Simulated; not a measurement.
Base system: Au in the fcc (Cu type) structure (space group Fm-3m, No. 225; a = 4.125 Å; relaxed with 0.1 eV smearing). Axes: x, y, z lie along the cube axes.

All numbers come from plane-wave PAW DFT at the r2SCAN level (unnamed code 500 eV), no spin-orbit coupling.

For the base:

| Quantity | Result |
|---|---|
| Shortest interatomic distance | 2.916 Å |

One thing is altered: a pure shear with ε_xy = ε_yx = 0.0171, atoms relaxed at fixed cell.

Problem. What happens to the energy relative to the base and shortest interatomic distance?

Solution. The energy rises by 1.4 meV/atom; the shortest interatomic distance shrinks by 0.0499 Å (2.916 Å → 2.867 Å).

The cells carry an imposed strain or load. No phonon test of stability was made.
